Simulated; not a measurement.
**SnSe2 under a change: electrons 5.0×10^21 cm⁻³**

The reference is SnSe₂ in the CdI2 type structure (space group P-3m1, No. 164; a = 3.826 Å, c = 6.231 Å; layered, stacked along the Cartesian z axis).

Perturbation: 0.395 electrons added to each cell, a density of 5.0×10^21 cm⁻³, with a uniform compensating background at fixed cell and a 300 K Fermi–Dirac width. The atoms were relaxed in the doped cell (Sn–Se bonds go from 2.713 to 2.737 Å), so the shifts include this relaxation.

All numbers come from r2SCAN+rVV10 (PAW; 500 eV plane waves; without spin-orbit coupling). k-mesh 18×18×10 (Γ-centred); smearing 0.0259 eV (Fermi–Dirac).

| quantity | base | changed | shift |
|---|---|---|---|
| gap between the host's bands | 0.92 eV | 0.73 eV | -0.19 eV |
| gap character | indirect, K–Γ (71 % along) → k = (0, 0.444, 0.300) in the run's primitive reciprocal basis | indirect, k = (0, 0.167, -0.100) in the run's primitive reciprocal basis → k = (0, 0.444, 0.400) in the run's primitive reciprocal basis | – |
| Fermi level relative to the doped band's edge (positive inside the band; to 0.05 eV) | – | +0.70 eV | – |

Charged cell with a jellium background: band edges are those of the host's band count, energies are not comparable with the neutral cell, and many-body gap narrowing is missing. Whether these cells are dynamically stable was not tested.
